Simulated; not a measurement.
A free triangular strip chain of Be atoms, off equilibrium:

```yaml
crystal:
  lattice:
    - [13.00000, 0.00000, 0.00000]
    - [0.00000, 11.00000, 0.00000]
    - [0.00000, 0.00000, 2.26800]
  atoms:
    - { symbol: Be, position: [0.42731, 0.50000, 0.00000] }
    - { symbol: Be, position: [0.57269, 0.50000, 0.50000] }
```

Computed with PBE (plane waves to 420 eV, PAW). Mesh 1×1×134. No spin polarisation, so a magnetic state wasn't tested. Isolated but for its images some 11 Å away. A hypothetical model. Fermi–Dirac width 0.02 eV.

**Question.** What forces act on the atoms (eV/Å, in the order given)?

**Answer.** 
| atom | Fx | Fy | Fz |
|---|---|---|---|
| Be1 | 0.615 | 0.000 | 0.000 |
| Be2 | -0.615 | 0.000 | 0.000 |
